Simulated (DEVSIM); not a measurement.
Structure: TiN/ZrO2/p-Ge capacitor, at 300 K.

```
layer (left to right)  material  thickness (nm)  Na (cm⁻³)
---------------------  --------  --------------  ---------
1                          ZrO2            2.50          -
2                            Ge           10000     3.3e15
```

Metal gate on the left, work function 4.7 eV. Fixed charge at the semiconductor interface 0 cm⁻² (in units of +e); interface traps 1e11 cm⁻² eV⁻¹, uniform in energy, neutral level at 0.3 of the gap above the valence band.

The device is made up for the run: typed textbook-type constants, with dimensions and the other settings drawn at random. Values at 300 K.

```tsv
parameter	ZrO2	Ge
gap (eV)	5.7	0.664
affinity (eV)	2.6	4
permittivity	25	16
Nc (cm⁻³)	-	1.04e19
Nv (cm⁻³)	-	6e18
```

Simulated with DEVSIM: 1D Poisson equation in equilibrium, Boltzmann statistics, complete ionisation; no quantum confinement or tunnelling. Metal contacts follow the ideal Schottky-Mott rule: no Fermi-level pinning, no interface dipoles.

### Question
Tabulate band edges, carrier densities and field at 0.45 V on the gate.

### Answer
Energies count from the Fermi level of the right contact; mesh points crowd at the junctions.

```
x (μm)     Ec (eV)  Ev (eV)  n (cm⁻³)  p (cm⁻³)  field (V/cm)
---------  -------  -------  --------  --------  ------------
0.000        1.650   -4.050     < 1e2     < 1e2          9300
0.0009754    1.651   -4.049     < 1e2     < 1e2          9300
0.001951     1.652   -4.048     < 1e2     < 1e2          9300
0.003024     0.253   -0.411    5.9e14    7.5e11         12000
0.006323     0.257   -0.407    5.0e14    8.7e11         12000
0.01258      0.264   -0.400    3.8e14    1.2e12         12000
0.02669      0.280   -0.384    2.0e14    2.2e12         11000
0.07635      0.331   -0.333    2.9e13    1.5e13          9200
0.1764       0.405   -0.259    1.7e12    2.6e14          5600
0.3961       0.463   -0.201    1.7e11    2.5e15           780
0.8919       0.470   -0.194    1.3e11    3.3e15           ≈ 0
2.636        0.470   -0.194    1.3e11    3.3e15           ≈ 0
5.782        0.470   -0.194    1.3e11    3.3e15           ≈ 0
8.132        0.470   -0.194    1.3e11    3.3e15           ≈ 0
9.392        0.470   -0.194    1.3e11    3.3e15           ≈ 0
9.732        0.470   -0.194    1.3e11    3.3e15           ≈ 0
9.883        0.470   -0.194    1.3e11    3.3e15           ≈ 0
9.950        0.470   -0.194    1.3e11    3.3e15           ≈ 0
9.986        0.470   -0.194    1.3e11    3.3e15           ≈ 0
9.996        0.470   -0.194    1.3e11    3.3e15           ≈ 0
10.00        0.470   -0.194    1.3e11    3.3e15           ≈ 0
10.00        0.470   -0.194    1.3e11    3.3e15           ≈ 0
```
